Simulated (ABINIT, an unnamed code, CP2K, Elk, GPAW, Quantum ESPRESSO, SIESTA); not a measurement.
Code comparison for MgBr2 (P-3m1, 3 atoms in the cell)

Self-consistent single point.

```xyz
3
Lattice="3.7614 0.0000 0.0000 -1.8807 3.2575 0.0000 0.0000 0.0000 6.2425" Properties=species:S:1:pos:R:3 pbc="T T T"
Mg     0.0000     0.0000     0.0000
Br     0.0000     2.1717     1.4575
Br     1.8807     1.0858     4.7850
```

All programs got the same cell, k-point mesh and kind of occupations (some realise fixed ones as a very narrow smearing) (in the unnamed code's words: kpoints.mp_grid.grid = 10 10 6; scf.occupations.method = fixed); potentials, basis and cutoffs are each program's usual ones.

```tsv
code	model	pressure (GPa)	largest force (eV/Å)	gap on the mesh (eV)	k-points	cutoff
unnamed code	LDA (PW92), default PAW files made with PBE	0.78	0.268	4.322	72	default
Quantum ESPRESSO	LDA (PZ), GBRV 1.5 ultrasoft (LDA) pseudopotentials	0.78	0.275	4.319	72	40 Ry
CP2K	LDA (Pade form), GPW, DZVP-MOLOPT-SR-GTH basis, GTH-PADE potentials (GTH_POTENTIALS)	2.60	0.584	4.266	304	grid 1000 Ry
SIESTA	LDA PW92, numerical atomic orbitals TZP, PseudoDojo LDA standard norm-conserving potentials (rewritten from UPF to PSML)	2.12	0.605	4.635	338	grid 300 Ry
ABINIT	LDA (PW92), norm-conserving pseudopotentials (PseudoDojo nc-sr-04 LDA standard)	0.83	0.275	4.321	72	42 Ha
Elk	LDA (PW92), all-electron FP-LAPW, Elk's shipped species files, default APW+lo basis	–	–	4.338	72	default
GPAW	LDA (Perdew-Wang 92), GPAW PAW datasets LDA (gpaw-data 1.0.1)	0.84	0.275	4.332	72	850 eV
```

A dash marks a value that a program does not give, or that is left out as unsure.

Gaps are read on the mesh.

The spread over the programs that give each value: pressure within 1.82 GPa; largest force within 0.337 eV/Å; gap on the mesh within 0.369 eV.

The starting cell comes from a database of computed structures (which also holds hypothetical and non-ambient phases and stackings), without a prior relaxation at this level. Its lattice was rescaled by a random factor within 2.5 % of one.

**Question.** Why do the programs differ, and what cannot be compared?

**Answer.** Differences of this kind can come from the potentials, where these differ, and from what each basis and cutoff leave unconverged. The zero of total energies and Fermi levels follows the potentials and each program's conventions, so they are not compared here. CP2K and SIESTA use small atom-centred bases, whose incompleteness enters pressures, forces and empty levels differently from a plane-wave cutoff. Elk treats all electrons, but the usual bases taken here (sphere radii, linearisation, local orbitals, empty states) were not tested for convergence, so the values are no reference for the others. The unnamed code's pressure is given at a fixed set of plane waves, as the other plane-wave codes print theirs. The same LDA comes in different parametrisations, which differ slightly. The programs reduce the same mesh by symmetry to different extents, which changes the work and not the result. In the pressure, CP2K (by 1.80) and SIESTA (by 1.31) lie more than 1 GPa from the median of the plane-wave programs. In the gap, SIESTA (by 0.313) lies more than 0.12 eV from the median of the plane-wave programs. In the force vectors, CP2K (by 0.309) and SIESTA (by 0.330) lie more than 0.08 eV/Å from the median of the plane-wave programs.

Left out of this page: FLEUR (unsound by tests on forces, stress, charge or solver warnings).

The unnamed code is a program for electronic structure.

Keys are those of the unnamed code.
